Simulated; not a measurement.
Start of a relaxation of (GaSb)4/(InAs)4 zinc blende (001) superlattice on GaSb:

```xyz
16
Lattice="4.3996 0.0000 0.0000 0.0000 4.3996 0.0000 0.0000 0.0000 24.7027" Properties=species:S:1:pos:R:3 pbc="T T T"
Ga     0.0000     0.0000     0.0000
Sb     2.1998     0.0000     1.5503
Ga     2.1998     2.1998     3.1006
Sb     0.0000     2.1998     4.6508
Ga     0.0000     0.0000     6.2011
Sb     2.1998     0.0000     7.7514
Ga     2.1998     2.1998     9.3016
Sb     0.0000     2.1998    10.8519
In     0.0000     0.0000    12.3958
As     2.1998     0.0000    13.9334
In     2.1998     2.1998    15.4710
As     0.0000     2.1998    17.0085
In     0.0000     0.0000    18.5461
As     2.1998     0.0000    20.0836
In     2.1998     2.1998    21.6212
As     0.0000     2.1998    23.1588
```

The numbers are results of PBE (plane waves to 420 eV, PAW), not measurements. No spin–orbit coupling. Its k-point mesh 7×7×2, Fermi–Dirac width 0.01 eV.

Held fixed: cell quantities a, b, angles; free forces relaxed under 0.02 eV/Å.

What does it relax into, and how much energy is released?

The energy falls by 0.237 eV, and the end has space group Pmm2, which the start had and the run cannot lower.

```xyz
16
Lattice="4.3996 0.0000 0.0000 0.0000 4.3996 0.0000 0.0000 0.0000 24.7142" Properties=species:S:1:pos:R:3 pbc="T T T"
Ga     0.0000     0.0000    -0.0958
Sb     2.1998     0.0000     1.4516
Ga     2.1998     2.1998     2.9949
Sb     0.0000     2.1998     4.5444
Ga     0.0000     0.0000     6.0942
Sb     2.1998     0.0000     7.6426
Ga     2.1998     2.1998     9.1978
Sb     0.0000     2.1998    10.7332
In     0.0000     0.0000    12.5124
As     2.1998     0.0000    14.0477
In     2.1998     2.1998    15.5904
As     0.0000     2.1998    17.1241
In     0.0000     0.0000    18.6621
As     2.1998     0.0000    20.1969
In     2.1998     2.1998    21.7323
As     0.0000     2.1998    23.2837
```
